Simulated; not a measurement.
```
CELL_PARAMETERS angstrom
      6.63771     0.00000     0.00000
     -3.31886     5.74843     0.00000
      0.00000     0.00000    28.75000
ATOMIC_POSITIONS crystal
  B  0.18714 0.23871 0.32951
  B  0.33333 0.66667 0.31902
  B  0.47688 0.09073 0.33452
  B  0.61385 0.52312 0.33452
  B  0.76129 0.94844 0.32951
  B  0.90927 0.38615 0.33452
  B  0.05156 0.81286 0.32951
  N  0.24113 0.05320 0.32942
  N  0.37752 0.47645 0.32588
  N  0.52355 0.90107 0.32588
  N  0.66667 0.33333 0.33820
  N  0.81207 0.75887 0.32942
  N  0.94680 0.18793 0.32942
  N  0.09893 0.62248 0.32588
  Sc 0.33333 0.66667 0.40132
  Sc 0.34090 0.18479 0.41068
  Sc 0.84390 0.65910 0.41068
  Sc 0.81521 0.15610 0.41068
  Sc 0.50257 0.50628 0.49558
  Sc 0.49372 0.99629 0.49558
  Sc 0.00371 0.49743 0.49558
  Sc 0.00000 0.00000 0.49597
  Sc 0.33333 0.66667 0.58484
  Sc 0.33333 0.16667 0.58348
  Sc 0.83333 0.66667 0.58348
  Sc 0.83333 0.16667 0.58348
  Sc 0.50000 0.50000 0.66981
  Sc 0.50000 0.00000 0.66981
  Sc 0.00000 0.50000 0.66981
  Sc 0.00000 0.00000 0.66922
```

All values below come from PBE+D3(BJ) (plane waves to 420 eV, PAW). No spin–orbit coupling. Its k-point mesh 6×6×1, Fermi–Dirac width 0.05 eV. A dipole correction is on.

Question: Name the layers and their stacking, and give its binding and band alignment.

Answer: Sc-slab (2×2) on hBN (√7×√7), twisted by 19.1° (the planes next to the gap being B/N below and Sc above; layers strained to one cell); the local minimum reached from a spacing of 3.1 Å, and another start can end elsewhere.
```
Quantity                                                                                                                                                                  Result
----------------------------------------------------------------------------------  --------------------------------------------------------------------------------------------
step of the vacuum level across the stack (top less bottom)                                                                                                             +0.54 eV
in-plane strain of Sc-slab against the same thin slab relaxed alone                                                                                                       +2.5 %
interaction energy of the frozen layers                                                                                                                             -65.0 meV/Å²
end of the close start of the same cell                                                                                       spacing 1.82 Å, energy 0.0 meV/Å² against this one
interaction energy without the D3 term at this geometry                                                                                                             -28.8 meV/Å²
work functions of the lower and upper faces                                                                                                                     2.92 and 3.46 eV
estimate of the barrier from a rigid shift of the sheet's edges                     withheld, since binding this strong or this close can mix the sheet's bands with the metal's
work function of the free Sc-slab face                                                                                                                                   3.51 eV
electron barrier by the Schottky–Mott rule, from the layers frozen as in the stack                                                                                       2.13 eV
```
